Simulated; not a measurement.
Zr_Li in ferroelectric LiNbO3: one set of geometries, relaxed with PBE, evaluated (PAW, plane waves to 420 eV, 500 eV under r2SCAN) with PBE, r2SCAN.

Cell and caveats: 120-site cell; 2×2×2 Γ-centred k-points; start: the Li site; charged states image-corrected; corrections reach 1.0 eV, so highly charged states may be off by several tenths; flagged in the runs: a host whose relaxation on this sampling wasn't shown to rest, a strain field that reaches the edge of the cell. Under PBE the electron added at charge +2 is spread over many atoms, as the small largest moment shows, so the distance of ε(+3/+2) from the conduction band is within the uncertainty of the image correction and is no sign of a deep level.

| quantity | PBE | r2SCAN |
|---|---|---|
| host gap (eV) | 3.53 | … |
| ε(+3/+2) above the VBM (eV) | 3.17 | … |
| largest moment on one atom at charge +2 (μB) | 0.11 | … |

### Question
Given the lower rungs, what does r2SCAN give?

### Answer

- host gap (eV), r2SCAN: 3.94
- ε(+3/+2) above the VBM (eV), r2SCAN: 3.57
- largest moment on one atom at charge +2 (μB), r2SCAN: 0.13

The program is a code for electronic structure.
